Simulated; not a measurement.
A computed series for GaAs: response to strain

The reference is GaAs in the zinc blende structure (space group F-43m, No. 216; a = 5.603 Å). Axes: x, y, z lie along the cube axes.

Strains are applied to the cell and any free atomic positions relax; under biaxial strain the out-of-plane vector relaxes too.

Calculations: LDA, scalar-relativistic without spin-orbit coupling.

Candidates:
(a) biaxial strain −0.42 %, plane normal [111], relaxed out of plane
(b) biaxial strain +0.42 %, plane normal [111], relaxed out of plane
(c) biaxial strain −1.67 %, plane normal [111], relaxed out of plane
(d) biaxial strain −2.50 %, plane normal [111], relaxed out of plane

### Question
Order them by out-of-plane strain, lowest first.

### Answer
(b) biaxial strain +0.42 %, plane normal [111], relaxed out of plane (-0.18 %), (a) biaxial strain −0.42 %, plane normal [111], relaxed out of plane (+0.20 %), (c) biaxial strain −1.67 %, plane normal [111], relaxed out of plane (+0.80 %), (d) biaxial strain −2.50 %, plane normal [111], relaxed out of plane (+1.22 %)

No phonon test of stability was made.
